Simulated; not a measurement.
## A computed series for KTaO3: response to strain

Take KTaO3 in the cubic perovskite structure (space group Pm-3m, No. 221; a = 3.990 Å) as the base. Axes: x, y, z lie along the cube axes.

Strains are applied to the cell, and the atoms stay on the centrosymmetric sites that symmetry fixes, so polar off-centring of Ta, which tension can favour and which would change the gap, is excluded. Under biaxial strain the out-of-plane vector relaxes.

All numbers come from plane-wave PAW DFT at the r2SCAN level (unnamed code 500 eV), without spin-orbit coupling.

Candidates:
(a) uniaxial strain ε_zz = +5.92 %
(b) biaxial strain −4.49 %, plane normal [111], relaxed out of plane
(c) tensor shear ε_xz = −3.10 %

For the base:

- Band gap = 2.63 eV

Task: Order them by band gap, lowest first.

Result: (a) uniaxial strain ε_zz = +5.92 % (2.39 eV), (c) tensor shear ε_xz = −3.10 % (2.47 eV), (b) biaxial strain −4.49 %, plane normal [111], relaxed out of plane (2.55 eV)

With Ta present, leaving out spin-orbit coupling can change the band edges. Whether these cells are dynamically stable was not tested.
